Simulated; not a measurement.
Starting geometry of a relaxation of a model of amorphous Ti₂₀O₄₃Sc₂, as a machine-learned potential (CHGNet) left it. It is a model cell: composition and starting density were chosen by hand, and all elements were melted together.

```
CELL_PARAMETERS angstrom
      9.28466     0.00000     0.00000
      0.00000     9.28466     0.00000
      0.00000     0.00000     9.28466
ATOMIC_POSITIONS crystal
  Ti 0.48828 0.39471 0.64779
  Ti 0.98664 0.32853 0.81760
  Ti 0.84719 0.92173 0.70109
  Ti 0.90572 0.55125 0.56341
  Ti 0.83691 0.81557 0.22503
  Ti 0.52582 0.38700 0.26872
  Ti 0.47227 0.80463 0.34134
  Ti 0.22514 0.63377 0.75614
  Ti 0.97712 0.02198 0.02833
  Ti 0.57318 0.55044 0.91220
  Ti 0.35475 0.06609 0.15577
  Ti 0.11014 0.17678 0.50436
  Ti 0.20169 0.72874 0.12182
  Ti 0.53474 0.00540 0.63311
  Ti 0.77573 0.25400 0.46050
  Ti 0.81687 0.44335 0.17996
  Ti 0.16370 0.32835 0.15165
  Ti 0.10609 0.85344 0.47489
  Ti 0.32241 0.21194 0.83792
  Ti 0.48451 0.86704 0.90482
  O  0.84148 0.72231 0.66691
  O  0.19653 0.52923 0.18023
  O  0.04342 0.53141 0.73775
  O  0.13779 0.67591 0.93843
  O  0.93205 0.88164 0.87993
  O  0.66907 0.71618 0.93668
  O  0.63793 0.49429 0.73009
  O  0.56281 0.34324 0.47212
  O  0.15641 0.10501 0.12416
  O  0.64549 0.94790 0.79022
  O  0.87796 0.63496 0.13263
  O  0.05424 0.84962 0.14202
  O  0.86739 0.43908 0.93399
  O  0.36899 0.84576 0.08712
  O  0.71233 0.08228 0.56560
  O  0.05776 0.61604 0.46799
  O  0.46697 0.00258 0.30025
  O  0.37469 0.94643 0.76976
  O  0.70148 0.27816 0.26075
  O  0.18931 0.77956 0.64544
  O  0.20464 0.02261 0.42939
  O  0.92659 0.15541 0.88728
  O  0.92080 0.84471 0.39693
  O  0.33141 0.51345 0.61381
  O  0.82026 0.99686 0.13255
  O  0.61728 0.46411 0.09429
  O  0.65149 0.77745 0.26579
  O  0.50687 0.83761 0.52958
  O  0.45887 0.56662 0.32576
  O  0.16246 0.22709 0.69972
  O  0.97218 0.32755 0.16818
  O  0.18079 0.32615 0.39240
  O  0.25768 0.76139 0.34142
  O  0.43588 0.09172 0.97810
  O  0.88597 0.34612 0.62418
  O  0.00427 0.99158 0.61504
  O  0.81720 0.48036 0.38983
  O  0.16756 0.32476 0.94746
  O  0.44470 0.19010 0.66769
  O  0.93656 0.17137 0.40429
  O  0.37727 0.27345 0.19529
  O  0.41218 0.67212 0.85920
  O  0.42653 0.37430 0.85943
  Sc 0.25036 0.53630 0.40186
  Sc 0.90682 0.65507 0.90186
```

The numbers are results of PBE, scalar-relativistic without spin-orbit coupling (plane waves to 420 eV, PAW), not measurements. Sampling: the zone centre alone; Fermi-Dirac width 0.02 eV; no spin polarisation. The cell may change its shape at fixed volume.

Cut-offs for bonds: Ti-Ti 3.12 Å, Ti-O 2.38 Å, Ti-Sc 3.27 Å, O-O 1.58 Å, O-Sc 2.60 Å, Sc-Sc 3.41 Å. Two cations that share two anions don't count as bonded, nor two that share one unless they lie closer than Ti-Ti 3.04 Å, Ti-Sc 3.18 Å, Sc-Sc 3.32 Å.

Problem. What does the relaxation do?

Solution. The energy falls by 11 meV/atom in 19 steps, and the largest force component goes from 0.39 to 0.018 eV/Å. The run converged. Stress components of up to 0.9 GPa stay. Mean coordination at one set of cut-offs (metal atoms count anions alone where O, N, F or Cl are present): Ti 5.30 to 5.15, O 2.77 to 2.70, Sc 6.50 to 6.50.

Problem. Which 12 atoms move most, and how (Å, apart from the cell's own change and a common shift)?

Solution. 
| atom | dx | dy | dz |
|---|---|---|---|
| O38 | 0.18 | -0.27 | -0.22 |
| O48 | 0.25 | -0.07 | -0.07 |
| O41 | 0.04 | -0.04 | 0.25 |
| O54 | -0.16 | -0.08 | -0.13 |
| O57 | -0.09 | 0.20 | -0.05 |
| O33 | -0.13 | 0.07 | -0.15 |
| Ti19 | -0.07 | 0.16 | 0.08 |
| Ti8 | 0.04 | -0.15 | 0.10 |
| O40 | 0.03 | -0.12 | 0.12 |
| Ti17 | -0.05 | 0.02 | 0.15 |
| Ti18 | -0.02 | 0.01 | 0.15 |
| Sc65 | 0.14 | 0.01 | -0.04 |
